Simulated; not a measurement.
**Several settings converged on NaTl (Fd-3m, 4 atoms in the cell)**

```yaml
crystal:
  lattice:
    - [0.00000, 3.75057, 3.75057]
    - [3.75057, 0.00000, 3.75057]
    - [3.75057, 3.75057, 0.00000]
  atoms:
    - { symbol: Na, position: [0.50000, 0.50000, 0.50000] }
    - { symbol: Na, position: [0.75000, 0.75000, 0.75000] }
    - { symbol: Tl, position: [0.00000, 0.00000, 0.00000] }
    - { symbol: Tl, position: [0.25000, 0.25000, 0.25000] }
```

Base method: LDA (PW92), default PAW files made with PBE (plane waves).

Base settings: basis.ecutwfc = 420 eV; kpoints.mp_grid.grid = 8 8 8; hamiltonian.xc = lda; hamiltonian.pseudopotentials = {kind: paw} (the program's default PAW files); scf.occupations.method = gaussian; scf.occupations.width = 0.1 eV.

The count of work is k-points × plane waves × bands × iterations; it is no time. Core times come from one kind of shared machine, to one figure; runs under 30 s give none.

**Zone-centre phonons against the cutoff**

In this ladder: phonons.method = dfpt.

The mesh stays at the base's, so the ladder's end is converged at best in this setting alone.

Frequencies are those of the unrelaxed cell, without the LO-TO term of polar crystals.

Only quantities that move along the ladder and can be compared are tabulated.

```tsv
basis.ecutwfc	highest zone-centre frequency (cm⁻¹)	lowest optical frequency (cm⁻¹)	core time / last (rough)
210 eV	155.3	70.7	–
250 eV	145.4	56.3	–
295 eV	145.9	52.9	–
355 eV	146.2	53.9	0.5
420 eV	146.2	53.9	0.5
505 eV	146.2	53.9	0.7
630 eV	146.2	53.9	1
```

Coarsest basis.ecutwfc that holds the highest zone-centre frequency within 1 cm⁻¹ of the last step, with all finer ones: 250 eV; the step before is off by 9.1 cm⁻¹.

Coarsest basis.ecutwfc that holds the lowest optical frequency within 5 cm⁻¹ of the last step, with all finer ones: 250 eV; the step before is off by 17 cm⁻¹.

**The force threshold of a relaxation**

On NaTl (R3m, 4 atoms in the cell): one atom moved by 0.15 angstrom.

In this ladder: relax = atoms.

The mesh stays at the base's, so the ladder's end is converged at best in this setting alone.

Only quantities that move along the ladder and can be compared are tabulated.

| relax.f_tol | free energy less the last step's (meV/atom) | largest force left (eV/Å) | relaxation steps |
|---|---|---|---|
| 0.2 eV/Å | 3.47 | 0.1835 | 2 |
| 0.1 eV/Å | 1.31 | 0.1126 | 2 |
| 0.05 eV/Å | 0.00 | 0.0063 | 3 |
| 0.03 eV/Å | 0.00 | 0.0062 | 3 |
| 0.02 eV/Å | 0.00 | 0.0062 | 3 |
| 0.01 eV/Å | 0.00 | 0.0062 | 4 |
| 0.005 eV/Å | 0.00 | 0.0062 | 4 |
| 0.002 eV/Å | 0.00 | 0.0003 | 4 |
| 0.001 eV/Å | 0.00 | 0.0003 | 4 |

Coarsest relax.f_tol that holds the free energy within 1 meV/atom of the last step, with all finer ones: 0.05 eV/Å; the step before is off by 1.3 meV/atom.

Coarsest relax.f_tol that holds the largest force left within 0.02 eV/Å of the last step, with all finer ones: 0.05 eV/Å; the step before is off by 0.11 eV/Å.

**The size of a vacancy's supercell**

On NaTl (Fd-3m, 8 atoms in the cell), and larger cells.

Steps: 2 x 1 x 1 supercell, one Tl atom taken out, nothing relaxed; 2 x 2 x 1 supercell, one Tl atom taken out, nothing relaxed; and so on, with the mesh thinned in proportion.

Only quantities that move along the ladder and can be compared are tabulated.

| atoms | energy of the cell with the vacancy less the whole one (holds the removed atom on the program's zero: only its change counts) (eV) | count of work / last |
|---|---|---|
| 8 | 11147.537 | 0.24 |
| 16 | 11147.470 | 0.90 |
| 32 | 11147.448 | 1.0 |

Smallest size that holds the energy of the cell with the vacancy less the whole one (holds the removed atom on the program's zero: only its change counts) within 0.05 eV of the last step, with all finer ones: 16; the step before is off by 0.089 eV.

On the base run: the starting cell comes from a database of computed structures (which also holds hypothetical and non-ambient phases and stackings), without a prior relaxation at this level. Its lattice was rescaled by up to half a per cent.

Keys are those of the program.
